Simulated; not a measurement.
# By hand: formation energy of ScCuO2 (R-3m) from the elements

Subject: the formation energy of ScCuO2 (R-3m) from the elements. Reaction: Sc (hcp) + Cu (fcc) + O2 (gas) → ScCuO2 (R-3m). Negative: the products are lower in energy. The value is per atom of the solid.

ScCuO2 (R-3m), 4 atoms in the cell; spin state with PBE: run without spin. Conventional cell: a = b = 3.2438 Å, c = 17.1455 Å, α = β = 90.00°, γ = 120.00°.

The program with PAW potentials; structures come from PBE relaxations, nuclei static, no net charge. The program runs with its default PAW set. A dispersion term (D3(BJ), or D4 for r2SCAN) was computed beside these levels and is taken off wherever the name lacks it. No Hubbard U is applied.

Total energies of the cells in eV, at zero smearing width. They compare only within one column; the weights balance every element.

```json
[
 {"cell": "ScCuO2 (R-3m)", "atoms": "4", "weight": "+2", "PBE": "-9900.38514"},
 {"cell": "Sc (hcp)", "atoms": "2", "weight": "−1", "PBE": "-4271.62071"},
 {"cell": "Cu (fcc)", "atoms": "1", "weight": "−2", "PBE": "-6625.17461"},
 {"cell": "O2 (gas)", "atoms": "2", "weight": "−2", "PBE": "-1129.93688"}
]
```

PBE: 2 × (-9900.38514) − (-4271.62071) − 2 × (-6625.17461) − 2 × (-1129.93688) = -18.927 eV; dividing by 8 atoms gives -2.37 eV/atom.

What follows from the PBE value: A formula unit of ScCuO2 has 4 atoms, so it forms with -2.3658 × 4 = -9.463 eV, or -913.0 kJ/mol at 96.485 kJ/mol per eV.
